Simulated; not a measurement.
**Pressure series in SnSe**

Take SnSe in the GeS type structure (space group Pnma, No. 62; a = 11.536 Å, b = 4.121 Å, c = 4.578 Å; layered, stacked along the Cartesian x axis) as the base.

Cell and atoms are relaxed at each pressure.

All numbers come from Kohn–Sham DFT with the r2SCAN+rVV10 functional, run with PAW and 500 eV plane waves, spin-orbit coupling left out.

```
case              band gap  shortest interatomic distance     density
----------------  --------  -----------------------------  ----------
base               0.89 eV                        2.757 Å  6.03 g/cm³
pressure 0.9 GPa   0.79 eV                        2.750 Å  6.21 g/cm³
pressure 2.1 GPa   0.67 eV                        2.739 Å  6.40 g/cm³
pressure 4.5 GPa   0.31 eV                        2.718 Å  6.73 g/cm³
pressure 9 GPa        zero                        2.685 Å  7.22 g/cm³
pressure 15 GPa       zero                        2.658 Å  7.70 g/cm³
```

A case with no gap was solved on a k-mesh chosen for an insulator, which is coarse for it. Load acts through the strain it causes; cell and atoms are relaxed under it. No phonon test of stability was made. Competing high-pressure phases were not computed. All final runs are without spin polarisation. Along this pressure series the structure jumps between pressure 9 GPa and pressure 15 GPa; cells beyond that are another form of it. A zero or small gap of SnSe under pressure 9 GPa and SnSe under pressure 15 GPa can be the functional's error rather than a property of the material.
